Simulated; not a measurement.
The parent structure is ZnSe in the zinc blende structure (space group F-43m, No. 216; a = 5.666 Å). Axes: x, y, z lie along the cube axes.

Computed with DFT with r2SCAN, PAW potentials and a 500 eV plane-wave cutoff, spin-orbit coupling left out.

Base values:

* **Valley order**: Γ 1.87 eV; L along ⟨111⟩ 3.05 eV; X along ⟨100⟩ 3.34 eV
* **Valence-band top at Γ**: 0.00, 0.00, 0.00 eV

It is then changed as follows: uniaxial strain ε_zz = +3.00 %, all other strain components held at zero, atoms relaxed at fixed cell.

**Question.** What happens to the valley order?

**Answer.** The valley order (the lowest conduction-band minima on the path, energy above the VBM, named in the base's zone) becomes Γ 1.70 eV; L along [111] 2.95 eV; the X valleys are not listed here, which does not mean that they vanish (base: Γ 1.87 eV; L along ⟨111⟩ 3.05 eV; X along ⟨100⟩ 3.34 eV).

**Question.** How does this affect the energy relative to the base?

**Answer.** The energy goes up by 5.7 meV/atom.

**Question.** How does this affect the valence-band top at Γ?

**Answer.** The valence-band top at Γ (three highest levels, from the VBM) changes from 0.00, 0.00, 0.00 eV to 0.00, 0.00, -0.12 eV.

The levels and masses belong to the bands next to the band gap. Stability against distortions was not tested.
